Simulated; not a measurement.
## A slab of composition Ru (10 atoms a cell, 12.0 Å from the lowest to the highest atom), a constructed model, named by its composition alone, at the in-plane lattice given

Calculation: PBE (plane waves to 420 eV, PAW).

Model: 10-atom slab, 9x9x1 mesh, Fermi-Dirac 0.1 eV, dipole correction, all atoms relaxed; start symmetry kept, larger cells not searched; spin-polarised from one start with parallel moments (other orders not tried) (start moments in μB, atoms counted from 1: Ru1 1, Ru2 1, Ru3 1, Ru4 1, Ru5 1, Ru6 1, Ru7 1, Ru8 1, Ru9 1, Ru10 1), no spin-orbit, no U.

End structure:

```xyz
10
Lattice="3.2400 0.0000 0.0000 0.0000 3.2400 0.0000 0.0000 0.0000 29.5000" Properties=species:S:1:pos:R:3 pbc="T T T"
Ru     0.0000     0.0000     8.1264
Ru     1.6200     1.6200     9.2852
Ru     0.0000     0.0000    10.6799
Ru     1.6200     1.6200    12.0926
Ru     0.0000     0.0000    13.4316
Ru     1.6200     1.6200    14.8084
Ru     0.0000     0.0000    16.1474
Ru     1.6200     1.6200    17.5601
Ru     0.0000     0.0000    18.9548
Ru     1.6200     1.6200    20.1136
```

The work function of the top face comes out as 4.25 eV, the energy released by relaxation is 0.30 eV and the magnetic moment of the cell is 3.91 μB. The cost comes out as very roughly 13 core-minutes.
